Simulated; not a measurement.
## What pressure 15 GPa does to KNbO3

Start from KNbO₃ in the cubic perovskite structure (space group Pm-3m, No. 221; a = 3.9962 Å).

Modification: cell and atoms relaxed at a pressure of 15 GPa.

Method: r2SCAN, PAW, cutoff 500 eV, no spin-orbit coupling. Γ-centred 8×8×8 mesh, Fermi–Dirac width 0.05 eV.

| quantity | base | changed | shift |
|---|---|---|---|
| density | 4.68 g/cm³ | 5.00 g/cm³ | +0.32 g/cm³ |
| lattice parameter a | 3.996 Å | 3.909 Å | -0.087 Å |
| shortest interatomic distance | 1.998 Å | 1.954 Å | -0.044 Å |
| band gap | 1.95 eV | 2.10 eV | +0.157 eV |
| gap character | indirect, R → Γ | indirect, R → Γ | – |
| mean gap deformation potential ΔEg/Δln V | – | -2.4 eV | – |
| width of the top valence band | 1.10 eV | 1.18 eV | +0.08 eV |

Final structure:

```
CELL_PARAMETERS angstrom
      3.90882     0.00000     0.00000
      0.00000     3.90882     0.00000
      0.00000     0.00000     3.90882
ATOMIC_POSITIONS crystal
  K  0.00000 0.00000 0.00000
  Nb 0.50000 0.50000 0.50000
  O  0.00000 0.50000 0.50000
  O  0.50000 0.50000 0.00000
  O  0.50000 0.00000 0.50000
```

Load acts through the strain it causes; cell and atoms are relaxed under it. Stability against distortions was not tested. Competing high-pressure phases were not computed. Many cubic perovskites are stable only at high temperature; tilts and polar distortions were not tested. This is not the structure that KNbO3 has at room temperature and ambient pressure.
